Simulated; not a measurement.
Start of a relaxation of diamond-type Ge, (110) cell, strained to Ge +2.0% (held in plane at the lattice of Ge strained by +2 %) (the substrate's cell is 0.3 % off cubic on its mesh, so the two in-plane strains differ):

```yaml
crystal:
  lattice:
    - [4.15920, 0.00000, 0.00000]
    - [0.00000, 5.86566, 0.00000]
    - [0.00000, 0.00000, 4.02056]
  atoms:
    - { symbol: Ge, position: [0.00000, 0.00000, 0.00000] }
    - { symbol: Ge, position: [0.50000, 0.25000, 0.00000] }
    - { symbol: Ge, position: [0.50000, 0.50000, 0.50000] }
    - { symbol: Ge, position: [0.00000, 0.75000, 0.50000] }
```

Method: PBE (plane waves to 420 eV, PAW). Scalar-relativistic, without spin–orbit coupling. Its k-point mesh 8×5×8, Fermi–Dirac width 0.01 eV.

Held fixed: cell quantities a, b, angles; free forces relaxed under 0.01 eV/Å.

Task: What does it relax into, and how much energy is released?

Result: The energy falls by 0.008 eV, and the end has space group Imma, which the start had and the run cannot lower.

```yaml
crystal:
  lattice:
    - [4.15920, 0.00000, 0.00000]
    - [0.00000, 5.86566, 0.00000]
    - [0.00000, 0.00000, 4.04229]
  atoms:
    - { symbol: Ge, position: [0.00000, 0.00199, 0.00000] }
    - { symbol: Ge, position: [0.50000, 0.24801, 0.00000] }
    - { symbol: Ge, position: [0.50000, 0.50199, 0.50000] }
    - { symbol: Ge, position: [0.00000, 0.74801, 0.50000] }
```
